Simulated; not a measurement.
**What tensor shear ε_xz = +0.86 % does to CuAu**

The reference is CuAu (space group P4/mmm, No. 123; a = 2.8694 Å, c = 3.6452 Å; relaxed with 0.1 eV smearing). Axes: x, y, z lie along a, b, c of the conventional cell.

It is then changed as follows: tensor shear ε_xz = +0.86 % (engineering shear γ = 0.0172); the atoms relax in the strained cell.

Level of theory: PBE (PAW; 420 eV plane waves; no SOC). k-mesh 20×20×16 (Γ-centred); smearing 0.1 eV (Fermi–Dirac).

| quantity | base | changed | shift |
|---|---|---|---|
| volume per atom | 15.01 Å³ | 15.01 Å³ | 0.00 Å³ |
| space group | P4/mmm (No. 123) | P2/m (No. 10) | – |
| shortest interatomic distance | 2.727 Å | 2.711 Å | -0.016 Å |
| energy relative to the base (free energy F) | 0 meV/atom | +0.8 meV/atom | +0.8 meV/atom |
| pressure (mean of the normal stresses, compression positive) | 0.0 GPa | 0.0 GPa | 0.0 GPa |
| band gap | zero | zero | – |
| stress (xx, yy, zz, yz, xz, xy; compression positive) | – | (0.0, 0.1, 0.1, 0.0, -1.0, 0.0) GPa | – |

Whether these cells are dynamically stable was not tested. All final runs are without spin polarisation.
